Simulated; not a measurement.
The complex Cu vacancy + Ta on the Cu site in fcc Cu (the Cu site; Cu 2.57 Å away) and its isolated parts, neutral cells.

These are PBE, PAW (plane waves to 420 eV) values and carry that method's errors. Cell and caveats: 32-site cell; 6×6×6 shifted k-points; no spin–orbit coupling; no Hubbard U; energies good to tenths of an eV; the relaxation kept the symmetry of the starting site.

```csv
defect,charge,"E_f, elements as references (eV)"
Cu vacancy,0,1.11
Ta on the Cu site,0,1.09
Cu vacancy + Ta on the Cu site,0,2.15
```

Binding energy, the parts less the complex: 1.11 + 1.09 − (2.15) = 0.05 eV, within the error of this cell, so no clear binding.
